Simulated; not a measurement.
Base system: Ca3GeO in the anti-perovskite structure (space group Pm-3m, No. 221; a = 4.670 Å). Axes: x, y, z lie along the cube axes.

The values are results of PBEsol, spin-orbit coupling left out, not measurements.

Strains are applied to the cell and any free atomic positions relax; under biaxial strain the out-of-plane vector relaxes too.

One change was made to it. Results:

| quantity | base | after |
|---|---|---|
| pressure (mean of the normal stresses, compression positive) | 0.0 GPa | 2.6 GPa |
| shortest interatomic distance | 2.335 Å | 2.294 Å |
| energy relative to the base (free energy F) | 0 meV/atom | +6.9 meV/atom |

Problem. Name the change that was made.
(A) isotropic strain −1.08 %
(B) uniaxial strain ε_xx = −1.94 %
(C) biaxial strain +0.64 %, plane normal [111], relaxed out of plane
(D) strain tensor (xx, yy, zz, yz, xz, xy) = (−1.76, −1.02, −0.94, −0.24, −0.60, −0.35) %

Solution. D, strain tensor (xx, yy, zz, yz, xz, xy) = (−1.76, −1.02, −0.94, −0.24, −0.60, −0.35) %. For comparison, the energy relative to the base in the other runs: isotropic strain −1.08 % gives +4.3 meV/atom; biaxial strain +0.64 %, plane normal [111], relaxed out of plane gives +0.8 meV/atom; uniaxial strain ε_xx = −1.94 % gives +3.4 meV/atom.

Stability against distortions was not tested. All final runs are without spin polarisation.
